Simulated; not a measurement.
Consider TlCdI$_{3}$ in the cubic perovskite structure (space group Pm-3m, No. 221; a = 5.7934 Å; a hypothetical phase, not in the database extracts checked).

Structures relaxed with the program, PBEsol, PAW, cutoff 420 eV, spin-orbit coupling left out.

Base:

Simulated powder pattern, Cu Kα, λ = 1.54184 Å (kinematic, ideal powder, no thermal factors, no anomalous dispersion; the 10 strongest lines at most, above 2 %, up to 2θ = 90°):

```json
[
 {"2θ (°)": "21.69", "I/Imax (%)": "36", "hkl": "(110)"},
 {"2θ (°)": "26.65", "I/Imax (%)": "87", "hkl": "(111)"},
 {"2θ (°)": "30.87", "I/Imax (%)": "100", "hkl": "(200)"},
 {"2θ (°)": "38.05", "I/Imax (%)": "18", "hkl": "(211)"},
 {"2θ (°)": "44.22", "I/Imax (%)": "74", "hkl": "(220)"},
 {"2θ (°)": "52.38", "I/Imax (%)": "41", "hkl": "(311)"},
 {"2θ (°)": "54.90", "I/Imax (%)": "26", "hkl": "(222)"},
 {"2θ (°)": "70.91", "I/Imax (%)": "17", "hkl": "(331)"},
 {"2θ (°)": "73.04", "I/Imax (%)": "33", "hkl": "(420)"},
 {"2θ (°)": "81.37", "I/Imax (%)": "25", "hkl": "(422)"}
]
```

Now apply this change: Zn replaces 50.0 % of the Cd, ordered in a cell of 10 atoms (starting symmetry Fm-3m) and fully relaxed.

Starting cell:

```xyz
10
Lattice="-5.6716 -5.6716 0.0000 -5.6716 0.0000 -5.6716 0.0000 -5.6716 -5.6716" Properties=species:S:1:pos:R:3 pbc="T T T"
Tl     0.0000     0.0000     0.0000
Tl    -5.6716    -5.6716    -5.6716
Zn    -8.5073    -8.5073    -8.5073
Cd    -2.8358    -2.8358    -2.8358
I     -5.6716    -8.5073    -2.8358
I     -5.6716    -2.8358    -2.8358
I     -8.5073    -2.8358    -5.6716
I     -2.8358    -2.8358    -5.6716
I     -8.5073    -5.6716    -2.8358
I     -2.8358    -5.6716    -2.8358
```

Task: Predict the new powder pattern.

Result: 
Simulated powder pattern, Cu Kα, λ = 1.54184 Å (kinematic, ideal powder, no thermal factors, no anomalous dispersion; the 10 strongest lines at most, above 2 %, up to 2θ = 90°):

| 2θ (°) | I/Imax (%) | hkl |
|---|---|---|
| 22.18 | 30 | (220) |
| 27.25 | 100 | (222) |
| 31.57 | 99 | (400) |
| 45.26 | 72 | (440) |
| 53.63 | 46 | (622) |
| 56.23 | 25 | (444) |
| 72.73 | 19 | (662) |
| 74.94 | 32 | (840) |
| 83.58 | 24 | (844) |
| 89.95 | 15 | (10 2 2) |

The indices refer to each structure's own conventional cell; one index is shown for lines that coincide. The space group is now Fm-3m (No. 225).

Each cell is one ordered arrangement of few atoms, which overstates ordering effects compared with a random alloy. No phonon test of stability was made. The final runs are not spin-polarised. Many cubic perovskites are stable only at high temperature; tilts and polar distortions were not tested.
